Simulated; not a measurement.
Start of a relaxation of bcc Fe, ferromagnetic (1 1 1) on silicon (1 1 1) (film strained to the substrate, started from cuts of the bulks and a machine-learned relaxation; slabs Si10 and Fe12, which can lie off the formulas; started ferromagnetic), prepared with a machine-learned potential:

```
CELL_PARAMETERS angstrom
      3.86787     0.00000     0.00170
      1.93394     3.34968    -0.00890
      1.55459    -0.43364    24.69601
ATOMIC_POSITIONS crystal
  Si 0.16555 0.87769 0.01110
  Si 0.46218 0.24001 0.08687
  Si 0.77769 0.58102 0.12399
  Si 0.73449 0.59823 0.21913
  Si 0.05193 0.93723 0.25084
  Si 0.99695 0.95903 0.34674
  Si 0.31240 0.29834 0.37866
  Si 0.22056 0.33178 0.47372
  Si 0.49736 0.69970 0.51461
  Si 0.04852 0.49040 0.57543
  Fe 0.99811 0.49677 0.66275
  Fe 0.36059 0.82444 0.61016
  Fe 0.30407 0.83779 0.71500
  Fe 0.65693 0.16574 0.67765
  Fe 0.60166 0.18225 0.78361
  Fe 0.94831 0.51154 0.75719
  Fe 0.90037 0.52531 0.85503
  Fe 0.25144 0.85401 0.81742
  Fe 0.20603 0.86539 0.91771
  Fe 0.55235 0.19550 0.88850
  Fe 0.50654 0.20902 0.99338
  Fe 0.85670 0.53669 0.95479
```
Starting moments (μB, in the order of the record's atoms Si Si Si Si Si Si Si Si Si Si Fe Fe Fe Fe Fe Fe Fe Fe Fe Fe Fe Fe): 0.0 0.0 0.0 0.0 0.0 0.0 0.0 0.0 0.0 0.0 2.4 2.4 2.4 2.4 2.4 2.4 2.4 2.4 2.4 2.4 2.4 2.4.

Calculation: PBE (plane waves to 420 eV, PAW). Spin–orbit coupling is left out. Its k-point mesh 9×9×1, Fermi–Dirac width 0.05 eV.

Held fixed: cell quantities a, b, gamma; free forces relaxed under 0.04 eV/Å.

What does it relax into, and how much energy is released?

The energy falls by 0.352 eV, and the end has space group P1.

```
CELL_PARAMETERS angstrom
      3.86779     0.00016     0.02573
      1.93399     3.34958    -0.02264
      1.70779    -0.62223    25.10607
ATOMIC_POSITIONS crystal
  Si 0.14891 0.89828 0.01422
  Si 0.44049 0.25078 0.08743
  Si 0.75117 0.59388 0.12417
  Si 0.69249 0.61919 0.21816
  Si 0.00630 0.96094 0.24967
  Si 0.94558 0.98960 0.34417
  Si 0.25957 0.33138 0.37525
  Si 0.22312 0.32239 0.46988
  Si 0.51199 0.68852 0.51178
  Si 0.08973 0.44910 0.57247
  Fe 0.03425 0.47106 0.65916
  Fe 0.39864 0.79451 0.60683
  Fe 0.33138 0.81969 0.71827
  Fe 0.68608 0.14363 0.68391
  Fe 0.62224 0.17131 0.78714
  Fe 0.97604 0.49590 0.75388
  Fe 0.91360 0.52276 0.85530
  Fe 0.26807 0.84689 0.82107
  Fe 0.20673 0.87333 0.92056
  Fe 0.55933 0.19844 0.88911
  Fe 0.49513 0.22604 0.99318
  Fe 0.84987 0.55021 0.95872
```
Starting moments (μB, in the order of the record's atoms Si Si Si Si Si Si Si Si Si Si Fe Fe Fe Fe Fe Fe Fe Fe Fe Fe Fe Fe): 0.0 0.0 0.0 0.0 0.0 0.0 0.0 0.0 0.0 0.0 2.4 2.4 2.4 2.4 2.4 2.4 2.4 2.4 2.4 2.4 2.4 2.4.
